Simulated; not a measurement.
We look at the energy of the reaction as written. Reaction: cell B + cell C → cell A. Negative: the products are lower in energy.

Cell A: a stack of composition Li2Ag5F2 on the in-plane vectors of LiF (rock salt, Fm-3m) (100), but not a cut of that crystal, 9 atoms, square cell of 2.83 Å (8.0 Å²), symmetry P4mm, 13.2 Å thick under 16 Å of vacuum, so it may be strained; planes from bottom to top: Ag × 5 | LiF × 2, its two faces unlike (dipole correction applied); a model cell; spin state with PBE: run without spin, k-point mesh 16×16×1.
```
CELL_PARAMETERS angstrom
      2.82877     0.00000     0.00000
      0.00000     2.82877     0.00000
      0.00000     0.00000    28.68980
ATOMIC_POSITIONS crystal
  Ag 0.00000 0.00000 0.26859
  Ag 0.50000 0.50000 0.34140
  Ag 0.00000 0.00000 0.41454
  Ag 0.50000 0.50000 0.48767
  Ag 0.00000 0.00000 0.55990
  F  0.00000 0.00000 0.65620
  Li 0.50000 0.50000 0.65710
  Li 0.00000 0.00000 0.72509
  F  0.50000 0.50000 0.72775
```

Cell B: a stack of composition LiAg5F on the in-plane vectors of LiF (rock salt, Fm-3m) (100), but not a cut of that crystal, 7 atoms, square cell of 2.83 Å (8.0 Å²), symmetry P4mm, 11.1 Å thick under 16 Å of vacuum, so it may be strained; planes from bottom to top: Ag × 5 | LiF, its two faces unlike (dipole correction applied); a model cell; spin state with PBE: run without spin, k-point mesh 16×16×1.
```
CELL_PARAMETERS angstrom
      2.82877     0.00000     0.00000
      0.00000     2.82877     0.00000
      0.00000     0.00000    26.70213
ATOMIC_POSITIONS crystal
  Ag 0.00000 0.00000 0.29057
  Ag 0.50000 0.50000 0.36881
  Ag 0.00000 0.00000 0.44742
  Ag 0.50000 0.50000 0.52602
  Ag 0.00000 0.00000 0.60373
  F  0.00000 0.00000 0.70749
  Li 0.50000 0.50000 0.70465
```

Cell C: a sheet of composition LiF laid out as a (100) plane of LiF (rock salt, Fm-3m), 2 atoms, square cell of 2.83 Å (8.0 Å²), symmetry P4/mmm, 0.0 Å thick under 16 Å of vacuum, in-plane vectors held at the crystal's; planes from bottom to top: LiF, all atoms in one plane; all atoms within 0.5 Å of the crystal's sites, so no reconstruction; a model cell; spin state with PBE: run without spin, k-point mesh 16×16×1.
```
LiF
1.0
    2.82877     0.00000     0.00000
    0.00000     2.82877     0.00000
    0.00000     0.00000    16.00000
F Li
1 1
Direct
  0.00000   0.00000   0.50000
  0.50000   0.50000   0.50000
```

Computed with an electronic-structure code (plane waves, PAW), the program's default PAW set, cutoff 420 eV, 500 eV for r2SCAN. The structures are at rest with PBE+D3(BJ), within the held lattices; other levels are single points on them. Neutral cells; Fermi-Dirac smearing of at most 0.10 eV in the solids, energies taken to zero width. The lattices are those relaxed with PBE+D3(BJ) or held as stated, so at other levels the solids can be strained, which adds to the spread. A dispersion term (D3(BJ), or D4 for r2SCAN) was computed beside these levels and is taken off wherever the name lacks it. Static lattices, no vibrational contributions. No structure search was made; lower ones may exist. No correction for cell size. Cell A has symmetry P4mm and got no random move, so less symmetric positions, which may lie lower, weren't tried. Cell B has symmetry P4mm and got no random move, so less symmetric positions, which may lie lower, weren't tried. Cell C has symmetry P4/mmm and got no random move, so less symmetric positions, which may lie lower, weren't tried.

Q: What is the computed value (PBE)?

A: -0.30 eV, for cell B + cell C → cell A.

Q: List the value at the remaining levels and say how far they part.

A: 
```tsv
Functional	value (eV)	less PBE
PBE+D3(BJ)	-0.54	-0.24
r2SCAN	-0.48	-0.18
r2SCAN+D4	-0.53	-0.23
```

The levels span 0.24 eV, from PBE+D3(BJ) (-0.54) to PBE (-0.30).

The program is a quantum-chemistry and plane-wave code.
